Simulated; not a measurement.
Migration of O vacancy, charge 0, in different hosts. Level of theory: PBE, PAW (plane waves to 420 eV).

Barriers are those of the lowest checked hop between equivalent sites, from the lowest site run (climbing-image NEB, static, fixed cells, no finite-size terms; on the finer meshes named, energies are single points at the band's geometries). One hop need not carry long-range diffusion, and untried routes could be lower. Saddle orders were checked for a part of the study's bands only and are not shown. Vacancies start on their lattice site; split forms were not set up.

```json
[
 {"Host": "bixbyite In2O3", "Route": "a nearby O jumps into the vacancy", "Hop (Å)": "2.79", "Neighbours at the saddle": "In at 2.05, In at 2.36, In at 2.41; O at 2.65 Å", "Barrier (eV)": "0.63", "Cell": "80 sites, 2×2×2 shifted"},
 {"Host": "rutile SnO2", "Route": "a nearby O jumps into the vacancy", "Hop (Å)": "2.88", "Neighbours at the saddle": "Sn at 1.99, Sn at 2.20 Å", "Barrier (eV)": "___", "Cell": "72 sites, 2×2×2 shifted"},
 {"Host": "corundum", "Route": "a nearby O jumps into the vacancy", "Hop (Å)": "2.52", "Neighbours at the saddle": "2 Al at 1.80, Al at 2.07, Al at 2.08 Å", "Barrier (eV)": "3.59", "Cell": "270 sites, 2×2×2 shifted along c"}
]
```

Question: Some entries are withheld; supply them.

Answer: 
- rutile SnO2, Barrier (eV): 1.60
